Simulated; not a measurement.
# Unnamed-code run on BaCuSbO5 (P4mm, 8 atoms in the cell): self-consistent single point

Computed with PBEsol, PAW files made with PBE (plane waves; the unnamed code).

The input file:

Unnamed-code input:
```yaml
# BaCuSbO5
crystal:
  lattice:
    - [3.75705300, 0.00000000, 0.00000000]
    - [0.00000000, 3.75705300, 0.00000000]
    - [0.00000000, 0.00000000, 9.36606900]
  atoms:
    - { symbol: Ba, position: [0.00000000, 0.00000000, 0.03197000] }
    - { symbol: Cu, position: [0.50000000, 0.50000000, 0.27751000] }
    - { symbol: Sb, position: [0.50000000, 0.50000000, 0.71186000] }
    - { symbol: O, position: [0.00000000, 0.50000000, 0.65583000] }
    - { symbol: O, position: [0.50000000, 0.00000000, 0.65583000] }
    - { symbol: O, position: [0.00000000, 0.50000000, 0.23636000] }
    - { symbol: O, position: [0.50000000, 0.00000000, 0.23636000] }
    - { symbol: O, position: [0.50000000, 0.50000000, 0.91758000] }
basis:
  ecutwfc: 420.0
kpoints:
  mp_grid:
    grid: [7, 7, 3]
hamiltonian:
  xc: pbesol
  pseudopotentials:
    paw: { folder: ./paw }
    kind: paw
scf:
  occupations:
    method: fermi_dirac
    width: 0.05
output:
  forces: true
  eigenvalues: true
  stress: true
```

Log, with long lists cut:

```
WARN dft: RAYON_NUM_THREADS=1 ignored (pool sized by the plan → 1); use --threads N
Pseudopotentials: kind: paw
Pseudopotential: Ba, paw, valence charge 10
Pseudopotential: Cu, paw, valence charge 19
Pseudopotential: Sb, paw, valence charge 15
Pseudopotential: O, paw, valence charge 6
Crystal: 8 atoms, lattice volume = 132.206 Å³
Basis set: ecut = 420 eV, 2551 PW (Γ), exchange–correlation on 54×54×128 points (8 copies of the dense FFT grid, shifted against one another)
Bands: 45, of which v1, the nominal top of the filled ones, is band 37 counted from 1 (36 counted from 0)
Symmetry: 8 space group operations
Space group: P4mm (ITA 99), of the structure as read, at distance tolerance 5.1e-5 Å
k-points: 20 of 147 (time reversal used)
PAW frozen core: Ba, regenerated for the run's functional, and the local potential with it
PAW frozen core: Cu, regenerated for the run's functional, and the local potential with it
PAW frozen core: Sb, regenerated for the run's functional, and the local potential with it
PAW frozen core: O, regenerated for the run's functional, and the local potential with it
Initial density: superposition of atomic densities (chi_scale 0.1, normalization cell, long waves 18 % of neutral atoms (reshape's long-wave potential 1.18 eV rms, cloud 2.81 Å wide))
Initial wavefunctions: pseudopotential atomic-orbital guess
Eigensolver: davidson
Functional: x = pbesol(κ = 0.804, μ = 0.12345679012345678), c = pbesol(β = 0.046)
SCF iter   1: F=—  HF=-21672.096354 eV  |F-HF|=—  |Δ(HF+E_count)|=         —  Δρ=1.46e-1  dr2=1.42e2  ethr=3.10e-3  ⟨swp⟩=15.2  Hψ=5920  notcnv=0  defer=1
all-band conjugate gradients solve this SCF's bands
preconditioner: auto → LDOS
SCF iter   2: F=—  HF=-21664.003338 eV  |F-HF|=—  |Δ(HF+E_count)|=    8.09e0  Δρ=1.27e-1  dr2=1.60e1  ethr=3.10e-3  ⟨swp⟩=6.4  Hψ=2512  notcnv=0  defer=23
SCF iter   3: F=—  HF=-21663.397164 eV  |F-HF|=—  |Δ(HF+E_count)|=   6.06e-1  Δρ=7.30e-2  dr2=1.26e1  ethr=3.10e-3  ⟨swp⟩=7.8  Hψ=3180  notcnv=0  defer=46
SCF iter   4: F=—  HF=-21661.909994 eV  |F-HF|=—  |Δ(HF+E_count)|=    1.49e0  Δρ=7.27e-2  dr2=5.53e0  ethr=3.10e-3  ⟨swp⟩=6.7  Hψ=2213  notcnv=0  defer=35
SCF iter   5: F=—  HF=-21661.534889 eV  |F-HF|=—  |Δ(HF+E_count)|=   3.75e-1  Δρ=4.89e-2  dr2=2.91e0  ethr=3.10e-3  ⟨swp⟩=2.6  Hψ=1452  notcnv=0  defer=33
SCF iter   6: F=—  HF=-21661.354105 eV  |F-HF|=—  |Δ(HF+E_count)|=   1.81e-1  Δρ=3.22e-2  dr2=1.10e0  ethr=3.10e-3  ⟨swp⟩=3.1  Hψ=1039  notcnv=0  defer=33
SCF iter   7: F=—  HF=-21661.462375 eV  |F-HF|=—  |Δ(HF+E_count)|=   1.08e-1  Δρ=2.70e-2  dr2=1.52e0  ethr=1.48e-3  ⟨swp⟩=4.8  Hψ=1846  notcnv=0  defer=34
   [... 2 lines left out ...]
SCF iter  10: F=—  HF=-21661.264870 eV  |F-HF|=—  |Δ(HF+E_count)|=   3.23e-4  Δρ=1.26e-3  dr2=2.75e-3  ethr=1.78e-5  ⟨swp⟩=2.5  Hψ=1516  notcnv=0  defer=34
SCF iter  11: F=—  HF=-21661.264966 eV  |F-HF|=—  |Δ(HF+E_count)|=   9.57e-5  Δρ=1.61e-3  dr2=5.00e-3  ethr=3.72e-6  ⟨swp⟩=2.0  Hψ=1293  notcnv=0  defer=33
SCF iter  12: F=—  HF=-21661.264703 eV  |F-HF|=—  |Δ(HF+E_count)|=   2.63e-4  Δρ=1.88e-4  dr2=8.82e-5  ethr=3.72e-6  ⟨swp⟩=1.0  Hψ=867  notcnv=0  defer=33
SCF iter  13: F=—  HF=-21661.264644 eV  |F-HF|=—  |Δ(HF+E_count)|=   5.91e-5  Δρ=8.52e-5  dr2=9.26e-6  ethr=1.19e-7  ⟨swp⟩=1.2  Hψ=890  notcnv=0  defer=33
SCF iter  14: F=—  HF=-21661.264644 eV  |F-HF|=—  |Δ(HF+E_count)|=   3.86e-8  Δρ=4.55e-5  dr2=2.14e-6  ethr=1.25e-8  ⟨swp⟩=1.9  Hψ=1086  notcnv=0  defer=33
SCF iter  15: F=-21661.264644 eV  HF=-21661.264644 eV  |F-HF|=7.90e-8  |Δ(HF+E_count)|=   8.63e-8  Δρ=7.84e-6  dr2=8.44e-8  ethr=1.35e-10  ⟨swp⟩=16.9  Hψ=5555  notcnv=0
SCF 1 converged in 15 iterations: F = -21661.264644 eV  dr2 = 8.44e-8
SCF converged after 15 iterations
Free energy (F): -21661.264644 eV
Harris-Foulkes:  -21661.264644 eV  (|F-HF|=7.90e-8)
Internal energy: -21661.233821 eV  (E = F + TS)
E sigma→0 (E₀):  -21661.249232 eV
Entropy (-TS):   -0.030823 eV (-3.853 meV/atom)
Fermi energy:    6.301910 eV
--- Per-component energies (eV) ---
  E_band       = -868.332368
  E_kinetic    = 1414.958946
  E_local      = -11171.926829  (includes V_loc(G=0)·N_el)
  E_nonlocal   = 1637.633276
  E_hartree    = 4674.969043
  E_xc         = -711.669012
  E_vxc        = -755.074390  (∫ρ·V_xc dr)
  E_paw        = -12135.965795  (= ΣΔE_a)
  E_vpaw       = -1343.844387  (= ΣTr[D̂ρ^β])
  E_aug_tail   = 0.004972  (compensation charges beyond the density's cutoff)
  E_ewald      = -5370.104356
  E_core_change = 0.865935  (= ΣΔE_core)
  E_smearing   = -0.030823  (= −TS)
  E_closure    = 0.000000  (closes the sum)
  Σ components = -21661.264644   (vs F -21661.264644, Δ=0.00e0)
--- Forces (eV/Å), atoms counted from 1 ---
  atom   1  Ba     0.00000000     0.00000000     0.33656737
  atom   2  Cu    -0.00000000     0.00000000    -0.38440828
  atom   3  Sb    -0.00000000     0.00000000     0.12216272
  atom   4  O      0.00000000     0.00000000     0.13966858
  atom   5  O      0.00000000     0.00000000     0.13966858
  atom   6  O      0.00000000     0.00000000    -0.12123274
  atom   7  O     -0.00000000     0.00000000    -0.12123274
  atom   8  O     -0.00000000     0.00000000    -0.11104852
  max |Σ_I F_I| component: 1.45e-4 eV/Å
--- Stress (GPa, compression-positive) ---
       -4.516794       0.000000      -0.000000
        0.000000      -4.516794       0.000000
        0.000000       0.000000      -2.895730
  P = ⅓ Tr σ = -3.9764 GPa (-39.764 kbar)
  The stress holds the Pulay correction. Without it, at fixed plane waves, as pw.x and ABINIT print it: P = -4.3177 GPa
--- Band table (eV; the first three rows and the last of 20) ---
  k-point 0: bands = ["-105.9054", "-63.6104", "-63.6104", "-62.9992", "-23.1633", "-23.1486", "-22.9478", "-22.9478", "-22.8176", "-19.3289", "-13.1981", "-11.1852", "-10.8341", "-9.8693", "-9.7253", "-4.1526", "-4.1526", "-4.1423", "-0.2273", [...]
  k-point 1: bands = ["-105.9054", "-63.6104", "-63.6104", "-62.9992", "-23.1633", "-23.1486", "-22.9479", "-22.9479", "-22.8176", "-19.3289", "-13.1984", "-11.1817", "-10.8374", "-9.8692", "-9.7253", "-4.1526", "-4.1526", "-4.1428", "-0.2275", [...]
  k-point 2: bands = ["-105.9054", "-63.6105", "-63.6104", "-62.9992", "-23.1549", "-23.1374", "-22.9508", "-22.9477", "-22.8197", "-19.3018", "-13.0866", "-11.1048", "-10.8643", "-10.0610", "-9.7859", "-4.3007", "-4.1685", "-4.1171", "-0.8457", [...]
  k-point 19: bands = ["-105.9054", "-63.6105", "-63.6105", "-62.9992", "-23.0971", "-23.0071", "-22.9651", "-22.9635", "-22.8398", "-19.0679", "-11.6661", "-11.3996", "-11.0918", "-10.3308", "-10.2570", "-4.9481", "-4.9050", "-4.6251", "-4.3939", [...]
```

The run converged in 15 iterations.

The starting cell comes from a database of computed structures (which also holds hypothetical and non-ambient phases and stackings), without a prior relaxation at this level. Its lattice was rescaled by a random factor within 2.5 % of one. Spin-orbit coupling is off. Spin polarisation is off, so a magnetic state, if there is one, cannot be reached. With a pressure of about -4 GPa the cell is away from its equilibrium volume at this level. The unnamed code's pressure includes its estimate of the finite-basis (Pulay) stress. The run gives no clean gap (levels at the Fermi energy touch, overlap or are partly filled at this smearing), which alone does not show that the compound is a metal.
